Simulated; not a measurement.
Reference: BaTiO3 (Pm-3m), PBEsol, rigid bands (plane waves, PAW, scalar-relativistic); axes and stresses refer to this cell.

```
BaTiO3
1.0
    3.96987     0.00000     0.00000
    0.00000     3.96987     0.00000
    0.00000     0.00000     3.96987
Ba Ti O
1 1 3
Cartesian
  1.98493   1.98493   1.98493
  0.00000   0.00000   0.00000
  1.98493   0.00000   0.00000
  0.00000   1.98493   0.00000
  0.00000   0.00000   1.98493
```

The Seebeck coefficient, p-type 1e19 cm⁻³ is 547 μV/K. The Seebeck coefficient, n-type 1e19 cm⁻³ comes out as -408 μV/K. The hole conductivity mass is 1.91 mₑ.

```csv
Change,"Seebeck coefficient, p-type 1e19 cm⁻³","Seebeck coefficient, n-type 1e19 cm⁻³",hole conductivity mass
"functional PBE, cell relaxed with it",547 μV/K,[?],[?]
functional r2SCAN on the same cell,546 μV/K,-421 μV/K,1.92 mₑ
```

What belongs in the gaps?


- functional PBE, cell relaxed with it, Seebeck coefficient, n-type 1e19 cm⁻³: -421 μV/K
- functional PBE, cell relaxed with it, hole conductivity mass: 2.0 mₑ

Masses are for dilute carriers at 300 K, harmonic means over directions unless an axis is named. Seebeck coefficients are for the stated density at 300 K, with one relaxation time for all states and whether or not that doping can be reached. Spin-orbit coupling is left out unless a row names it. 

BaTiO3 (Pm-3m) is not the form stable at room temperature and pressure; it is a metastable, high-pressure, high- or low-temperature or hypothetical form.
